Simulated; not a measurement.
Take Mg2Si (space group Fm-3m, No. 225) as the base.

```yaml
crystal:
  lattice:
    - [0.00000, 3.16984, 3.16984]
    - [3.16984, 0.00000, 3.16984]
    - [3.16984, 3.16984, 0.00000]
  atoms:
    - { symbol: Si, position: [0.00000, 0.00000, 0.00000] }
    - { symbol: Mg, position: [0.25000, 0.25000, 0.25000] }
    - { symbol: Mg, position: [0.75000, 0.75000, 0.75000] }
```

Level of theory: r2SCAN, no spin-orbit coupling, earlier PAW set.

Before the change:

| Property | Value |
|---|---|
| Electron mass | 0.19, 0.19, 0.56 mₑ (at X) |
| Volume per atom | 21.23 Å³ |
| Gap character | indirect, Γ → X |

Perturbation: hydrostatic tension (pressure −1 GPa).

**Question.** What happens to the electron mass, volume per atom and gap character?

**Answer.** The electron mass at X hardly changes: the two transverse values, which cubic symmetry keeps equal under hydrostatic load, stay at about 0.2 mₑ, and the longitudinal one stays at 0.56 mₑ; the volume per atom goes up by 0.39 Å³, from 21.23 Å³ to 21.62 Å³; the gap character remains indirect, Γ → X.

Load acts through the strain it causes; cell and atoms are relaxed under it. Effective masses come from finite differences of ±0.01 Å⁻¹. Whether these cells are dynamically stable was not tested.
